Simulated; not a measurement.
The parent structure is ZrSe2 in the CdI2 type structure (space group P-3m1, No. 164; a = 3.735 Å, c = 6.032 Å; layered, stacked along the Cartesian z axis). Axes: x lies along a and z along c of the hexagonal cell.

Method: PBE-D3(BJ), no SOC.

Before the change:

```
Quantity                         Value
-----------------------------  -------
Shortest interatomic distance  2.684 Å
Pressure                       0.0 GPa
Band gap                          zero
```

It is then changed as follows: a pure shear with ε_xz = ε_zx = 0.0200; the atoms relax in the strained cell.

Task: Predict the new shortest interatomic distance.

Result: The shortest interatomic distance drops by 0.004 Å to 2.680 Å.

Task: Predict the new energy relative to the base.

Result: The energy goes up by 1.9 meV/atom.

Task: What happens to the largest internal atomic displacement?

Result: The largest internal atomic displacement is 0.059 Å.

Task: What happens to the pressure?

Result: The pressure (mean of the normal stresses, compression positive) is nearly the same (0.0 GPa against 0.1 GPa).

Task: What does the calculation give for the band gap after the change?

Result: The band gap remains zero.

Whether these cells are dynamically stable was not tested. All final runs are without spin polarisation. Gaps under 0.05 eV, about the width of the smearing, are given as zero. The zero or small gap of ZrSe2 can change with the level of theory.
